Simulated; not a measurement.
Consider this model of amorphous Ge22O40. The frame is taken from the quench, at a set temperature of 300 K (mean kinetic temperature of the stretch 330 K), run with the CHGNet potential and a short-range wall. O atoms were pushed apart under 1.9 Å during the dynamics, to hinder bonds among them. The volume is set by the preparation, not predicted. It is a model cell: composition and starting density were chosen by hand, and all elements were melted together. Formal charges leave 8 electrons over. The stretch lasted under a few ps.

```
Ge11O20
1.0
    9.77381     0.00000     0.00000
    0.00000     9.77381     0.00000
    0.00000     0.00000     9.77381
Ge O
22 40
Cartesian
  9.05991   2.87378   1.06999
  3.01932   8.57557   5.74260
  2.35848   3.54491   2.25871
  7.95548   0.07942   0.85636
  3.09996   1.87617   4.75702
  0.69132   8.24078   1.14209
  8.35450   2.03023   5.65332
  6.75353   3.00688   3.10273
  9.13473   9.58437   3.54966
  1.78133   3.65348   8.58648
  7.98361   6.89572   7.75710
  5.28566   6.67626   5.64361
  4.93785   5.25791   1.78084
  4.53888   1.18224   2.01418
  2.56109   6.13360   7.44170
  9.51492   5.00784   5.88723
  4.65811   2.59947   7.28147
  0.78276   6.95920   3.82140
  4.01989   8.08385   2.09521
  6.67835   0.16504   7.68848
  0.75796   9.10066   7.92892
  6.67785   4.28997   9.17897
  2.46380   0.49555   5.76756
  4.39387   9.54131   0.98693
  6.09829   1.99420   1.86761
  3.32509   2.29057   1.50629
  4.82044   8.33446   5.58612
  9.20549   3.34431   6.42417
  2.42071   7.91817   7.28130
  2.77030   5.32806   9.00273
  5.07072   6.95712   1.25882
  5.22253   4.34030   0.28231
  5.23184   0.94675   7.10596
  0.93014   3.49637   1.18737
  3.97250   0.80443   3.65749
  8.19188   3.47354   9.42186
  3.24421   5.04583   2.26858
  9.55834   7.45855   7.78099
  9.28428   1.25056   0.61973
  0.87330   6.72918   1.98519
  0.33450   5.37106   4.23247
  6.82246   2.39791   4.81264
  9.26730   8.03993   4.45286
  8.06668   0.86921   6.99106
  6.01173   4.65089   3.11700
  8.70490   8.22100   0.56728
  4.10220   2.97132   5.61453
  1.94686   2.83593   3.89491
  3.73760   5.75146   6.10767
  6.06141   3.56638   7.73526
  9.47953   1.12872   4.65307
  7.32721   5.95542   9.08396
  1.24812   5.29014   6.78995
  7.62250   9.73346   2.61580
  6.83000   8.25108   7.33124
  8.46009   3.32676   2.67016
  1.68562   8.50486   9.56482
  7.97697   5.82717   6.24564
  2.39570   7.47919   4.41141
  3.22567   2.62231   8.32223
  0.66046   9.45808   2.40520
  6.64731   0.40101   9.44244
```

Method: PBE, scalar-relativistic without spin-orbit coupling (plane waves to 420 eV, PAW). Sampling: the zone centre alone; Fermi-Dirac width 0.02 eV; no spin polarisation.

### Question
What static pressure (without the ions' kinetic part) does the frame have on this sampling and cutoff?

### Answer
45.9 kbar

### Question
Which atoms bear the largest forces, and how large is the r.m.s. force component?

### Answer
O27 (3.55 eV/Å along [-0.73, 0.68, -0.04]), Ge12 (3.20 eV/Å along [0.38, -0.92, -0.06]), O53 (2.97 eV/Å along [-0.82, -0.52, -0.24]), Ge8 (2.58 eV/Å along [0.36, 0.56, 0.75]), Ge15 (2.54 eV/Å along [0.98, -0.05, 0.18]), Ge2 (2.38 eV/Å along [0.49, 0.18, -0.86]), O41 (2.30 eV/Å along [-0.36, -0.86, 0.37]), O44 (2.27 eV/Å along [0.65, 0.57, -0.49]). The r.m.s. component is 0.93 eV/Å.
